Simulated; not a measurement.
## How far PBE and PBEsol part for HfO2

The reference is HfO2 (space group P4_2/nmc, No. 137; a = 3.6044 Å, c = 5.2643 Å).

(Cell as relaxed with PBE.)

Levels (PAW): PBE (420 eV, spin-orbit coupling left out); PBEsol (420 eV, without spin-orbit coupling).

Each level relaxes its own structure.

```json
[
 {"quantity": "volume per atom", "PBE": "11.40 Å³", "PBEsol": "10.96 Å³"},
 {"quantity": "lattice parameter a", "PBE": "3.604 Å", "PBEsol": "3.567 Å"},
 {"quantity": "lattice parameter c", "PBE": "5.264 Å", "PBEsol": "5.166 Å"},
 {"quantity": "band gap", "PBE": "4.67 eV", "PBEsol": "4.57 eV"},
 {"quantity": "gap character", "PBE": "indirect, Z → Γ", "PBEsol": "indirect, A → Γ"},
 {"quantity": "electron mass", "PBE": "1.0 mₑ along c, 0.88 mₑ across", "PBEsol": "0.96 mₑ along c, 0.78 mₑ across"}
]
```

PBE's volume per atom lies 0.44 Å³ above PBEsol's (4.0 %); PBE's lattice parameter a lies 0.037 Å above PBEsol's (1.0 %); PBE's lattice parameter c lies 0.098 Å above PBEsol's (1.9 %); PBE's band gap lies 0.10 eV above PBEsol's; they disagree on the gap character. Neither level is exact; PBEsol is the comparison here, not a measurement.

Spin-orbit coupling, missing from the scalar runs, can matter with Hf. Masses are band curvatures over ±0.01 Å⁻¹ around the edge. Whether these cells are dynamically stable was not tested. This is not the structure that HfO2 has at room temperature and ambient pressure.
